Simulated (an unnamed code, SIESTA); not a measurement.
A SIESTA input for a self-consistent single point of Cu2WSe4 (I-42m, 7 atoms in the cell) (DFT, LDA PW92, numerical atomic orbitals DZP, PseudoDojo LDA standard norm-conserving potentials (rewritten from UPF to PSML)):

```
# files in the folder: Cu.psml W.psml Se.psml (PseudoDojo LDA standard)
SystemName  Cu2WSe4
SystemLabel siesta

NumberOfAtoms                7
NumberOfSpecies              3
%block ChemicalSpeciesLabel
  1 29 Cu
  2 74 W
  3 34 Se
%endblock ChemicalSpeciesLabel
LatticeConstant              1.0 Ang
%block LatticeVectors
    -2.780055000    2.780055000    5.606765000
     2.780055000   -2.780055000    5.606765000
     2.780055000    2.780055000   -5.606765000
%endblock LatticeVectors
AtomicCoordinatesFormat      Ang
%block AtomicCoordinatesAndAtomicSpecies
     2.780055000    0.000000000    0.000000000  1
     0.000000000    2.780055000    0.000000000  1
     0.000000000    0.000000000    0.000000000  2
    -1.433229555    1.433229555    7.009577603  3
     1.433229555    1.433229555    4.203952397  3
     1.433229555   -1.433229555    7.009577603  3
     1.346825445    1.346825445   -1.402812603  3
%endblock AtomicCoordinatesAndAtomicSpecies

XC.functional                LDA
XC.authors                   PW92
PAO.BasisSize                DZP
PAO.EnergyShift              0.01 Ry
MeshCutoff                   350 Ry
%block kgrid.MonkhorstPack
    3   0   0  0.0
    0   3   0  0.0
    0   0   3  0.0
%endblock kgrid.MonkhorstPack
OccupationFunction           FD
ElectronicTemperature        10.0 meV

MaxSCFIterations             150
SCF.Mixer.Method             Pulay
SCF.Mixer.Weight             0.25
SCF.Mixer.History            6
SCF.DM.Tolerance             1.0E-04
Diag.ParallelOverK           true
WriteForces                  true
```

Question: Translate this input to the unnamed code.

Answer: One input that does it (others would too):

Unnamed-code input:
```yaml
# Cu2WSe4
crystal:
  lattice:
    - [-2.780055, 2.780055, 5.606765]
    - [2.780055, -2.780055, 5.606765]
    - [2.780055, 2.780055, -5.606765]
  atoms:
    - { symbol: Cu, position_ang: [2.780055, 0.000000, 0.000000] }
    - { symbol: Cu, position_ang: [0.000000, 2.780055, 0.000000] }
    - { symbol: W, position_ang: [0.000000, 0.000000, 0.000000] }
    - { symbol: Se, position_ang: [-1.433230, 1.433230, 7.009578] }
    - { symbol: Se, position_ang: [1.433230, 1.433230, 4.203952] }
    - { symbol: Se, position_ang: [1.433230, -1.433230, 7.009578] }
    - { symbol: Se, position_ang: [1.346825, 1.346825, -1.402813] }
kpoints:
  mp_grid: { grid: [3, 3, 3] }
hamiltonian:
  xc: lda
  pseudopotentials: { paw: { folder: ./paw }, kind: paw }
scf:
  occupations: { method: fermi_dirac, width: 0.01 }
output:
  forces: true
  eigenvalues: true
  stress: true
```

Basis, cutoffs, solver keys and any potentials are the target program's own. This input uses DFT, LDA (PW92), plane waves, PAW files made with PBE. LDA parametrisations can differ slightly between programs.

The starting cell comes from a database of computed structures (which also holds hypothetical and non-ambient phases and stackings), without a prior relaxation at this level.
